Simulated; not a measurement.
# Energy of GeS (space group No. 186) less that of GeS (space group No. 62), by level of theory

The No. 186 cell is a hypothetical 4H structure, not a known phase of GeS; No. 62 is the ordinary layered phase. No measured value is used here.

```tsv
level (code)	value (meV/atom)
PBE	163
PBEsol	[?]
PBE-D3(BJ)	221
```

**Question.** Fill in the missing entries.

**Answer.** 
- PBEsol, value (meV/atom): 207

PBE-D3(BJ): a distance lies near a switch of the dispersion term, which can move the cell. Each level is taken at its own relaxed cell. The program's density-functional and Hartree–Fock values are scalar-relativistic unless marked +SOC, with PAW data made under PBE.
